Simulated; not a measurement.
Short convergence ladders for a (111) slab of Ge (cut from a parent of space group no. 227; 6 atoms in the cell)

```yaml
crystal:
  lattice:
    - [4.02081, 0.00000, 0.00000]
    - [2.01041, 3.48213, 0.00000]
    - [0.00000, 0.00000, 23.02820]
  atoms:
    - { symbol: Ge, position: [0.25000, 0.25000, 0.30397] }
    - { symbol: Ge, position: [0.25000, 0.25000, 0.41090] }
    - { symbol: Ge, position: [0.58333, 0.58333, 0.44654] }
    - { symbol: Ge, position: [0.58333, 0.58333, 0.55346] }
    - { symbol: Ge, position: [0.91667, 0.91667, 0.58910] }
    - { symbol: Ge, position: [0.91667, 0.91667, 0.69603] }
```

Base method: PBE (plane waves, PAW).

Base settings: basis.ecutwfc = 420 eV; kpoints.mp_grid.grid = 7 7 1; hamiltonian.xc = pbe; hamiltonian.pseudopotentials = {kind: paw} (the program's default PAW files); scf.occupations.method = fermi_dirac; scf.occupations.width = 0.01 eV.

The count of work is k-points × plane waves × bands × iterations; it is no time. 

**The vacuum**

The mesh stays at the base's, so the ladder's end is converged at best in this setting alone.

Only quantities that move along the ladder and can be compared are tabulated.

```csv
vacuum between outermost atoms (Å),free energy less the last step's (meV/atom),largest difference of a force vector from the last step's (eV/Å),count of work / last
3.0,-26.75,0.406,0.31
4.0,-11.67,0.146,0.33
5.0,-5.10,0.058,0.36
6.0,-2.14,0.024,0.38
7.0,-0.82,0.010,0.46
8.0,-0.29,0.004,0.43
10.0,-0.03,0.001,0.55
12.0,-0.01,0.000,0.54
14.0,0.00,0.000,0.59
17.0,0.00,0.000,0.66
20.0,0.00,0.000,0.74
25.0,0.00,0.000,0.87
30.0,0.00,0.000,1.0
```

Smallest vacuum between outermost atoms (Å) that holds the forces within 0.005 eV/Å of the last step, with all finer ones: 8.0, at 0.43 of the last step's count of work; the step before is off by 0.010 eV/Å.

Smallest vacuum between outermost atoms (Å) that holds the free energy within 0.5 meV/atom of the last step, with all finer ones: 8.0, at 0.43 of the last step's count of work; the step before is off by 0.82 meV/atom.

**The plane-wave cutoff**

The mesh stays at the base's, so the ladder's end is converged at best in this setting alone.

Only quantities that move along the ladder and can be compared are tabulated.

| basis.ecutwfc | free energy less the last step's (meV/atom) | largest difference of a force vector from the last step's (eV/Å) | count of work / last |
|---|---|---|---|
| 210 eV | 6021.15 | 0.109 | 0.14 |
| 250 eV | 1244.58 | 0.042 | 0.16 |
| 295 eV | 167.85 | 0.008 | 0.21 |
| 355 eV | 7.50 | 0.004 | 0.27 |
| 420 eV | 1.24 | 0.000 | 0.35 |
| 505 eV | 0.25 | 0.000 | 0.47 |
| 630 eV | 0.05 | 0.000 | 0.65 |
| 840 eV | 0.00 | 0.000 | 1.0 |

Coarsest basis.ecutwfc that holds the forces within 0.01 eV/Å of the last step, with all finer ones: 295 eV, at 0.21 of the last step's count of work; the step before is off by 0.042 eV/Å.

Coarsest basis.ecutwfc that holds the free energy within 5 meV/atom of the last step, with all finer ones: 420 eV, at 0.35 of the last step's count of work; the step before is off by 7.5 meV/atom.

**The depth of the relaxed slab**

On the (111) slab of Ge (cut from a parent of space group no. 227; 2 atoms in the cell), and deeper slabs. The surface energies are those of the cut that leaves three broken bonds on each outermost atom, not of the usual, lower-energy Ge(111) face with one.

In this ladder: relax = atoms; relax.f_tol = 0.02 eV/Å.

Surface energy = (E_slab − N e_bulk)/2A, with e_bulk from the bulk crystal on its finest mesh (256 k-points); errors per atom of slab and bulk, whose meshes differ, grow with N.

The mesh stays at the base's, so the ladder's end is converged at best in this setting alone.

Only quantities that move along the ladder and can be compared are tabulated.

```csv
atoms,surface energy (J/m²),relaxation steps
2,1.811,3
4,1.852,5
8,1.813,4
10,1.801,5
```

Smallest size that holds the surface energy within 0.02 J/m²: not settled: the last two steps still differ by 0.011 J/m², over half the tolerance, so the ladder does not show it.

On the base run: the starting cell has typed, rounded lattice constants, without a prior relaxation at this level. The slab is cut from that crystal, and its faces are unrelaxed. Each outermost atom keeps only one bond, straight into the slab, and has three broken ones; the usual Ge(111) cut breaks one bond per surface atom. Its lattice was rescaled by up to half a per cent. Spin polarisation is off, though cut faces can carry moments; the slab shows no gap.

Keys are those of the program.
